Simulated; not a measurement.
A computed series for RhPb: element substitutions

The reference is RhPb (space group P6/mmm, No. 191; a = 5.663 Å, c = 4.442 Å).

Each row replaces one element on all its sites; cell and atoms are relaxed.

All numbers come from PBEsol (plane waves to 420 eV, PAW, scalar-relativistic without spin-orbit coupling).

| change | c/a ratio | lattice parameter a |
|---|---|---|
| base | 0.784 | 5.663 Å |
| Pb → Au | 0.843 | 5.266 Å |
| Rh → Sb | 0.805 | 6.615 Å |
| Pb → C | 0.555 | 5.205 Å |

No phonon test of stability was made. As relaxed here, RhAu, PbSb and RhC are hypothetical phases, not in the database extracts checked. All final runs are without spin polarisation. An odd electron count without spin: RhPb, PbSb and RhC. RhC changed shape or symmetry markedly on relaxing and may have left the parent's structure type. RhAu has a high density of states at the Fermi level and may be magnetic at this level.

The program is a code for electronic structure.
